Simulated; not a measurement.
We consider cubic perovskite RbZnF3, described by revPBE (PAW).

Run with plane-wave cutoff 520 eV, 8×8×8 k mesh, Fermi–Dirac smearing 0.01 eV, scalar-relativistic PAW data made under PBE.

Properties against volume:

```csv
V (Å³/atom),P (GPa),direct gap at Γ (eV),smallest gap on the k mesh (eV)
14.470,4.16,5.123,3.885
14.778,2.61,4.963,3.822
15.085,1.23,4.810,3.761
15.393,0.00,4.663,3.701
15.701,-1.10,4.522,3.643
16.009,-2.08,4.386,3.584
16.317,-2.95,4.255,3.527
```

The fundamental gap (3.70 eV at the equilibrium volume, with added k points) lies elsewhere than Γ–Γ.

Note: the volume lies 10 % above that of the published cell.

Spin–orbit coupling is not included.

The program is an electronic-structure code.
